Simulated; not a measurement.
Output of an unnamed-code run (abridged):

```
WARN dft: RAYON_NUM_THREADS=1 ignored (pool sized by the plan → 1); use --threads N
Pseudopotentials: kind: paw
Pseudopotential: Zn, paw, valence charge 12
Pseudopotential: Ga, paw, valence charge 13
Pseudopotential: O, paw, valence charge 6
Crystal: 14 atoms, lattice volume = 145.676 Å³
Basis set: ecut = 420 eV, 2741 PW (Γ), exchange–correlation on 80×80×80 points (8 copies of the dense FFT grid, shifted against one another)
Bands: 76, of which v1, the nominal top of the filled ones, is band 62 counted from 1 (61 counted from 0)
Symmetry: 48 space group operations
Space group: Fd-3m (ITA 227), of the structure as read, at distance tolerance 5.3e-5 Å
k-points: 16 of 216
Initial density: superposition of atomic densities (chi_scale 0.1, normalization cell, long waves kept (reshape's long-wave potential 0.06 eV rms))
Initial wavefunctions: pseudopotential atomic-orbital guess
Eigensolver: davidson
Functional: x = pbe(κ = 0.804, μ = 0.2195149727645171), c = pbe(β = 0.06672455060314922)
SCF iter   1: F=—  HF=-26317.615787 eV  |F-HF|=—  |Δ(HF+E_count)|=         —  Δρ=1.20e-1  dr2=9.93e0  ethr=3.10e-3  ⟨swp⟩=5.9  Hψ=4411  notcnv=0  defer=20
all-band conjugate gradients solve this SCF's bands
preconditioner: auto → Resta (q_TF=auto, 2.656 Å⁻¹)
SCF iter   2: F=—  HF=-26315.048902 eV  |F-HF|=—  |Δ(HF+E_count)|=    2.57e0  Δρ=4.75e-2  dr2=1.64e0  ethr=3.10e-3  ⟨swp⟩=2.1  Hψ=2401  notcnv=0  defer=97
SCF iter   3: F=—  HF=-26314.488447 eV  |F-HF|=—  |Δ(HF+E_count)|=   5.60e-1  Δρ=2.22e-2  dr2=4.48e-1  ethr=1.33e-3  ⟨swp⟩=2.0  Hψ=2061  notcnv=0  defer=97
SCF iter   4: F=—  HF=-26314.357135 eV  |F-HF|=—  |Δ(HF+E_count)|=   1.31e-1  Δρ=7.28e-3  dr2=5.21e-2  ethr=3.61e-4  ⟨swp⟩=2.1  Hψ=2052  notcnv=0  defer=97
SCF iter   5: F=—  HF=-26314.379032 eV  |F-HF|=—  |Δ(HF+E_count)|=   2.19e-2  Δρ=3.14e-3  dr2=7.93e-3  ethr=4.20e-5  ⟨swp⟩=2.8  Hψ=2416  notcnv=0  defer=97
SCF iter   6: F=—  HF=-26314.383268 eV  |F-HF|=—  |Δ(HF+E_count)|=   4.24e-3  Δρ=9.90e-4  dr2=9.43e-4  ethr=6.40e-6  ⟨swp⟩=3.0  Hψ=2263  notcnv=0  defer=97
SCF iter   7: F=—  HF=-26314.383344 eV  |F-HF|=—  |Δ(HF+E_count)|=   7.64e-5  Δρ=5.87e-4  dr2=3.38e-4  ethr=7.60e-7  ⟨swp⟩=2.0  Hψ=2110  notcnv=0  defer=97
SCF iter   8: F=—  HF=-26314.383565 eV  |F-HF|=—  |Δ(HF+E_count)|=   2.21e-4  Δρ=1.66e-4  dr2=2.04e-5  ethr=2.73e-7  ⟨swp⟩=2.0  Hψ=2110  notcnv=0  defer=97
SCF iter   9: F=—  HF=-26314.383458 eV  |F-HF|=—  |Δ(HF+E_count)|=   1.07e-4  Δρ=3.88e-5  dr2=1.38e-6  ethr=1.65e-8  ⟨swp⟩=2.0  Hψ=1633  notcnv=0  defer=97
SCF iter  10: F=-26314.383460 eV  HF=-26314.383460 eV  |F-HF|=8.36e-8  |Δ(HF+E_count)|=   2.05e-6  Δρ=7.88e-6  dr2=5.96e-8  ethr=8.06e-11  ⟨swp⟩=10.5  Hψ=6393  notcnv=0
SCF 1 converged in 10 iterations: F = -26314.383460 eV  dr2 = 5.96e-8
SCF converged after 10 iterations
Free energy (F): -26314.383460 eV
Harris-Foulkes:  -26314.383460 eV  (|F-HF|=8.36e-8)
Internal energy: -26314.383460 eV  (E = F + TS)
E sigma→0 (E₀):  -26314.383460 eV
Fermi energy:    9.419105 eV
--- Per-component energies (eV) ---
  E_band       = 43.099192
  E_kinetic    = 2098.402557
  E_local      = -11293.665712  (includes V_loc(G=0)·N_el)
  E_nonlocal   = 1725.381696
  E_hartree    = 5731.217945
  E_xc         = -977.283458
  E_vxc        = -1051.567144  (∫ρ·V_xc dr)
  E_paw        = -13112.278470  (= ΣΔE_a)
  E_vpaw       = -2897.883240  (= ΣTr[D̂ρ^β])
  E_aug_tail   = 0.004974  (compensation charges beyond the density's cutoff)
  E_ewald      = -10486.162992
  E_smearing   = -0.000000  (= −TS)
  E_closure    = -0.000000  (closes the sum)
  Σ components = -26314.383460   (vs F -26314.383460, Δ=0.00e0)
--- Forces (eV/Å), atoms counted from 1 ---
  atom   1  Zn     0.00000000    -0.00000000     0.00000000
  atom   2  Zn    -0.00000000    -0.00000000     0.00000000
  atom   3  Ga    -0.00000000     0.00000000    -0.00000000
  atom   4  Ga    -0.00000000     0.00000000     0.00000000
  atom   5  Ga    -0.00000000    -0.00000000     0.00000000
  atom   6  Ga    -0.00000000     0.00000000     0.00000000
  atom   7  O      0.19043577    -0.19043577     0.19043577
  atom   8  O      0.19043577    -0.19043577    -0.19043577
  atom   9  O      0.19043577     0.19043577    -0.19043577
  atom  10  O     -0.19043577     0.19043577    -0.19043577
  atom  11  O     -0.19043577    -0.19043577    -0.19043577
  atom  12  O      0.19043577     0.19043577     0.19043577
  atom  13  O     -0.19043577     0.19043577     0.19043577
  atom  14  O     -0.19043577    -0.19043577     0.19043577
  max |Σ_I F_I| component: 1.39e-16 eV/Å
--- Stress (GPa, compression-positive) ---
        6.824344       0.000000      -0.000000
        0.000000       6.824344       0.000000
       -0.000000      -0.000000       6.824344
  P = ⅓ Tr σ = 6.8243 GPa (68.243 kbar)
  The stress holds the Pulay correction. Without it, at fixed plane waves, as pw.x and ABINIT print it: P = 6.3410 GPa
--- Band table (eV; the first three rows and the last of 16) ---
  k-point 0: bands = ["-10.5674", "-9.0995", "-8.9299", "-8.9299", "-8.9299", "-8.6733", "-8.6733", "-8.6733", "-4.4891", "-4.4510", "-4.4510", "-4.2802", "-4.2802", "-4.2802", "-4.2739", "-4.2739", "-4.2739", "-4.1544", "-4.1544", "-4.0776", [...]
  k-point 1: bands = ["-10.4934", "-9.1760", "-8.9289", "-8.9256", "-8.9256", "-8.7152", "-8.6820", "-8.6820", "-4.4648", "-4.4305", "-4.4305", "-4.2809", "-4.2667", "-4.2640", "-4.2640", "-4.2523", "-4.2523", "-4.1488", "-4.1488", "-4.0970", [...]
  k-point 2: bands = ["-10.2995", "-9.3992", "-8.9162", "-8.9162", "-8.9162", "-8.7833", "-8.7001", "-8.7001", "-4.4075", "-4.3957", "-4.3957", "-4.2823", "-4.2529", "-4.2283", "-4.2283", "-4.1992", "-4.1992", "-4.1462", "-4.1204", "-4.1204", [...]
  k-point 15: bands = ["-9.8115", "-9.8115", "-9.0247", "-9.0247", "-8.7997", "-8.7997", "-8.7379", "-8.7379", "-4.3135", "-4.3135", "-4.2986", "-4.2986", "-4.2658", "-4.2658", "-4.1812", "-4.1812", "-4.1486", "-4.1486", "-4.1374", "-4.1374", [...]
```

The structure:

```xyz
14
Lattice="0.0000 4.1762 4.1762 4.1762 0.0000 4.1762 4.1762 4.1762 0.0000" Properties=species:S:1:pos:R:3 pbc="T T T"
Zn     0.0000     0.0000     0.0000
Zn     2.0881     2.0881     2.0881
Ga     3.1322     5.2203     3.1322
Ga     5.2203     3.1322     3.1322
Ga     3.1322     3.1322     5.2203
Ga     5.2203     5.2203     5.2203
O      5.1201     3.2324     5.1201
O      7.2082     5.3205     5.3205
O      5.1201     5.1201     3.2324
O      5.3205     7.2082     5.3205
O      3.2324     3.2324     3.2324
O      7.2082     7.2082     7.2082
O      3.2324     5.1201     5.1201
O      5.3205     5.3205     7.2082
```

Problem. What input produced this log?

Solution. Other spellings and defaults could give the same log, and not every line can be read from it. The input that was run (DFT, PBE, plane waves, PAW files):

Unnamed-code input:
```yaml
# ZnGa2O4
crystal:
  lattice:
    - [0.00000000, 4.17624500, 4.17624500]
    - [4.17624500, 0.00000000, 4.17624500]
    - [4.17624500, 4.17624500, 0.00000000]
  atoms:
    - { symbol: Zn, position: [0.00000000, 0.00000000, 0.00000000] }
    - { symbol: Zn, position: [0.25000000, 0.25000000, 0.25000000] }
    - { symbol: Ga, position: [0.62500000, 0.12500000, 0.62500000] }
    - { symbol: Ga, position: [0.12500000, 0.62500000, 0.62500000] }
    - { symbol: Ga, position: [0.62500000, 0.62500000, 0.12500000] }
    - { symbol: Ga, position: [0.62500000, 0.62500000, 0.62500000] }
    - { symbol: O, position: [0.38700000, 0.83900000, 0.38700000] }
    - { symbol: O, position: [0.41100000, 0.86300000, 0.86300000] }
    - { symbol: O, position: [0.38700000, 0.38700000, 0.83900000] }
    - { symbol: O, position: [0.86300000, 0.41100000, 0.86300000] }
    - { symbol: O, position: [0.38700000, 0.38700000, 0.38700000] }
    - { symbol: O, position: [0.86300000, 0.86300000, 0.86300000] }
    - { symbol: O, position: [0.83900000, 0.38700000, 0.38700000] }
    - { symbol: O, position: [0.86300000, 0.86300000, 0.41100000] }
basis:
  ecutwfc: 420.0 eV
kpoints:
  mp_grid:
    grid: [6, 6, 6]
hamiltonian:
  xc: pbe
  pseudopotentials:
    paw: { folder: ./paw }
    kind: paw
scf:
  occupations:
    method: gaussian
    width: 0.01 eV
output:
  forces: true
  eigenvalues: true
  stress: true
```

The starting cell has typed, rounded lattice constants, without a prior relaxation at this level. Its lattice was rescaled by a random factor within 2.5 % of one. With a pressure of about 7 GPa the cell is away from its equilibrium volume at this level. The unnamed code's pressure includes its estimate of the finite-basis (Pulay) stress.

The unnamed code is a first-principles code.
